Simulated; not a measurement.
Base system: SrO in the rock salt structure (space group Fm-3m, No. 225; a = 5.1949 Å). Axes: x, y, z lie along the cube axes.

Method: PBE (PAW, scalar-relativistic without spin-orbit coupling).

For the base:

```
Quantity           Result
---------------  --------
Volume per atom  17.52 Å³
Band gap          3.33 eV
```

Modification: tensile biaxial strain of 0.83 % in the plane normal to [111], as in epitaxy on a mismatched substrate; the out-of-plane cell vector and the atoms relax.

**Question.** Estimate the effect on the volume per atom.

**Answer.** The volume per atom grows by 0.202 Å³ (17.52 Å³ → 17.73 Å³).

**Question.** What does the calculation give for the band gap after the change?

**Answer.** The band gap drops by 0.02 eV to 3.31 eV.

Stability against distortions was not tested.
